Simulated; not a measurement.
A periodic model of amorphous In₉Ga₉Zn₉O₃₆H₂:

```
CELL_PARAMETERS angstrom
      9.23172     0.16864     0.16179
      0.16864     9.20645     0.06890
      0.16179     0.06890     9.71757
ATOMIC_POSITIONS crystal
  In 0.73777 0.60265 0.08585
  In 0.56244 0.50694 0.78787
  In 0.28416 0.04390 0.12435
  In 0.03872 0.75080 0.16738
  In 0.69054 0.16792 0.74401
  In 0.97871 0.54433 0.42876
  In 0.16400 0.64371 0.83527
  In 0.84249 0.81462 0.83409
  In 0.54789 0.49223 0.41748
  Ga 0.04792 0.15538 0.52736
  Ga 0.94795 0.34802 0.10079
  Ga 0.50431 0.11768 0.42171
  Ga 0.57402 0.26303 0.09158
  Ga 0.86670 0.90990 0.48654
  Ga 0.36346 0.68197 0.16999
  Ga 0.56963 0.82742 0.60201
  Ga 0.36919 0.06899 0.70616
  Ga 0.23904 0.39974 0.61274
  Zn 0.79981 0.24428 0.36256
  Zn 0.54712 0.89998 0.95063
  Zn 0.25755 0.30360 0.30802
  Zn 0.07724 0.07196 0.87782
  Zn 0.85593 0.04392 0.07567
  Zn 0.29703 0.31099 0.92469
  Zn 0.93911 0.43045 0.79744
  Zn 0.25331 0.87952 0.43605
  Zn 0.63381 0.89853 0.22279
  O  0.77676 0.80770 0.63058
  O  0.92224 0.18246 0.20834
  O  0.49821 0.19478 0.60080
  O  0.74419 0.37924 0.05877
  O  0.37076 0.89995 0.59641
  O  0.53145 0.29915 0.89493
  O  0.22405 0.72671 0.30893
  O  0.95220 0.52645 0.19805
  O  0.32220 0.07835 0.34590
  O  0.06703 0.95419 0.51547
  O  0.63292 0.06531 0.08144
  O  0.18962 0.20197 0.65467
  O  0.35031 0.27332 0.12355
  O  0.06812 0.31759 0.41062
  O  0.54168 0.59707 0.22231
  O  0.06955 0.52290 0.63673
  O  0.62877 0.68896 0.90467
  O  0.86116 0.04915 0.86036
  O  0.31924 0.47311 0.77852
  O  0.22632 0.64496 0.04076
  O  0.43937 0.86510 0.12272
  O  0.80746 0.82075 0.09838
  O  0.33486 0.43087 0.44593
  O  0.94022 0.61694 0.90403
  O  0.62651 0.94002 0.41985
  O  0.91115 0.75816 0.36424
  O  0.58905 0.26642 0.30942
  O  0.56326 0.97036 0.76567
  O  0.83888 0.12161 0.53458
  O  0.08297 0.96114 0.07667
  O  0.75916 0.38593 0.71430
  O  0.08791 0.85543 0.77631
  O  0.05737 0.31055 0.93629
  O  0.29248 0.08806 0.88996
  O  0.77280 0.44034 0.46117
  O  0.53625 0.62607 0.59641
  H  0.76888 0.41695 0.56903
  H  0.09372 0.87928 0.67520
```

The numbers are results of PBE, scalar-relativistic without spin-orbit coupling (plane waves to 420 eV, PAW), not measurements. Neutral PBE cell, which sets geometry, pressure and energy: sampling: a 2×2×2 Γ-centred mesh; Fermi-Dirac width 0.02 eV; no spin polarisation. The usual formal charges leave 2 electrons over, so the level spacing at the Fermi energy parts defect or band states and needn't be the band gap.

The cell was made by melting and quenching with the CHGNet potential and then relaxed with DFT. O atoms were pushed apart under 1.9 Å during the dynamics, to hinder bonds among them. The hot cell started wider than the set density and was brought back towards it in steps. It is the lowest in DFT energy of 2 quenches. It is a model cell: composition and starting density were chosen by hand, and all elements were melted together. No dispersion term was used. Its density started from a set value of 5.83 and ended at 5.69 g/cm³. Cooling (nominally 530 K/ps over its main leg) ran many orders faster than in experiment, which tends to leave more defects and strain. A cell of this size samples the disorder only roughly. Volume and shape were free in the relaxation.

Problem. Give the pressure, the energy against reference phases and the spacing of the highest filled and lowest empty levels.

Solution. 
* **Pressure on a 2×2×2 Γ-centred mesh**: 0.16 GPa
* **Largest force and stress component on that mesh (the relaxation ran on the zone centre alone)**: 0.10 eV/Å and 0.3 GPa
* **Energy relative to spinel ZnGa2O4 + bixbyite In2O3 + wurtzite ZnO + H2 gas (lowest mix at this level among the phases computed, not always the ambient ones)**: 0.154 eV/atom
* **Level spacing at the Fermi energy on a 2×2×2 Γ-centred mesh (PBE)**: within the smearing (under twice its width)

Problem. At PBE and the zone centre, how localised are the states just below and above the Fermi level (participation number: the atoms over which a state spreads)?

Solution. The highest filled state is spread over 59.6 atoms' worth, largest on In6, with weights by element (charge in smoothed Voronoi cells) O 0.50, In 0.22, Zn 0.14. The lowest empty state is spread over 23.4 atoms' worth, largest on In3, with weights by element (charge in smoothed Voronoi cells) O 0.57, In 0.31, Zn 0.06.

The spare electrons fill defect levels or the bottom of the conduction band, and the levels at the Fermi energy are partly filled.

Bonds are counted up to In-In 3.12 Å, In-Ga 2.90 Å, In-Zn 2.90 Å, In-O 2.72 Å, In-H 2.08 Å, Ga-Ga 2.68 Å, Ga-Zn 2.68 Å, Ga-O 2.46 Å, Ga-H 1.84 Å, Zn-Zn 2.68 Å, Zn-O 2.42 Å, Zn-H 1.84 Å, O-O 1.58 Å, O-H 1.16 Å, H-H 0.90 Å. Two cations that share two anions don't count as bonded, nor two that share one unless they lie closer than In-In 3.04 Å, In-Ga 2.82 Å, In-Zn 2.82 Å, Ga-Ga 2.61 Å, Ga-Zn 2.61 Å, Zn-Zn 2.61 Å.
